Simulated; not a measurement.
# A computed series for TiO2: response to strain

Consider TiO2 in the anatase structure (space group I4_1/amd, No. 141; a = 3.798 Å, c = 9.704 Å). Axes: x, y, z lie along a, b, c of the conventional cell.

Strains are applied to the cell and any free atomic positions relax; under biaxial strain the out-of-plane vector relaxes too.

Computed with PBE, PAW, 420 eV (without spin-orbit coupling), earlier PAW set.

```csv
case,volume per atom,band gap,space group
base,11.67 Å³,2.13 eV,I4_1/amd (No. 141)
"biaxial strain −4.24 %, plane normal [001], relaxed out of plane",11.46 Å³,2.52 eV,I4_1/amd (No. 141)
"biaxial strain −3.66 %, plane normal [001], relaxed out of plane",11.49 Å³,2.48 eV,I4_1/amd (No. 141)
"biaxial strain +0.75 %, plane normal [001], relaxed out of plane",11.72 Å³,2.06 eV,I4_1/amd (No. 141)
isotropic strain −5.69 %,9.79 Å³,2.31 eV,I4_1/amd (No. 141)
isotropic strain +0.20 %,11.74 Å³,2.12 eV,I4_1/amd (No. 141)
uniaxial strain ε_zz = +5.33 %,12.29 Å³,2.22 eV,I4_1/amd (No. 141)
tensor shear ε_xy = −3.20 %,11.66 Å³,2.09 eV,Fddd (No. 70)
tensor shear ε_xz = +3.65 %,11.65 Å³,2.15 eV,C2/m (No. 12)
```

No phonon test of stability was made. The final runs are not spin-polarised.
